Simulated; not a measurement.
Consider Ca in the fcc (Cu type) structure (space group Fm-3m, No. 225; a = 5.455 Å).

Levels (PAW): PBEsol (420 eV, no spin-orbit coupling); r2SCAN (500 eV, no SOC).

The geometry is relaxed with PBEsol.

```
Item              Result
---------------  -------
PBEsol pressure  0.0 GPa
```

Task: Predict the pressure from r2SCAN.

Result: The pressure goes from zero to 1.2 GPa.

Single points use the geometry relaxed with PBEsol. Their cutoffs differ, which shifts pressures a little. No phonon test of stability was made.
